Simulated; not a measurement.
The parent structure is BeS in the zinc blende structure (space group F-43m, No. 216; a = 4.838 Å). Axes: x, y, z lie along the cube axes.

Method: PBEsol, PAW, 420 eV (spin-orbit coupling left out).

Strains are applied to the cell and any free atomic positions relax.

One change was made to it. Results:

```csv
quantity,base,after
band gap,2.91 eV,2.86 eV
"pressure (mean of the normal stresses, compression positive)",-0.01 GPa,-2.30 GPa
"valence-band top at Γ (three highest levels, from the VBM)","0.00, 0.00, 0.00 eV","0.00, 0.00, -0.14 eV"
```

Q: Name the change that was made.
A. uniaxial strain ε_zz = +1.00 %
B. uniaxial strain ε_zz = +2.50 %
C. uniaxial strain ε_zz = −2.50 %

A: B, uniaxial strain ε_zz = +2.50 %. For comparison, the valence-band top at Γ in the other runs: uniaxial strain ε_zz = −2.50 % gives 0.00, -0.13, -0.13 eV; uniaxial strain ε_zz = +1.00 % gives 0.00, 0.00, -0.05 eV.

No phonon test of stability was made.
